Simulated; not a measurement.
The reference is CuI in the wurtzite structure (space group P6_3mc, No. 186; a = 4.187 Å, c = 6.898 Å). Axes: x lies along a and z along c of the hexagonal cell.

Now apply this change: tensor shear ε_yz = −1.19 % (engineering shear γ = -0.0238), atoms relaxed at fixed cell.

Levels (PAW): PBEsol (420 eV, no spin-orbit coupling); r2SCAN (500 eV, spin-orbit coupling left out); HSE06 (420 eV, scalar-relativistic without spin-orbit coupling).

One geometry, relaxed with PBEsol, under each level:

| level | band gap | lowest conduction level above the VBM at special points | electron mass | pressure |
|---|---|---|---|---|
| PBEsol | 1.22 eV | Γ 1.22 eV; A 2.35 eV; M₂ 2.35 eV; L₂ 2.38 eV | 0.13 mₑ along z, 0.15 mₑ across (at Γ) | 0.00 GPa |
| r2SCAN | 1.85 eV | Γ 1.85 eV; A 2.89 eV; M₂ 2.75 eV; L₂ 2.79 eV | 0.16 mₑ along z, 0.19 mₑ across (at Γ) | 2.07 GPa |
| HSE06 | … | … | – | – |

### Question
Give the withheld HSE06 results.

### Answer

- HSE06, band gap: 2.80 eV
- HSE06, lowest conduction level above the VBM at special points: Γ 2.80 eV; A 3.90 eV; M₂ 3.76 eV

Single points use the geometry relaxed with PBEsol. Their cutoffs differ, which shifts pressures a little. Spin-orbit coupling, missing from the scalar runs, can matter with I. The cells carry an imposed strain or load. Effective masses come from finite differences of ±0.01 Å⁻¹. Stability against distortions was not tested. All final runs are without spin polarisation. This is not the structure that CuI has at room temperature and ambient pressure. k-point labels follow each cell's own Brillouin zone.
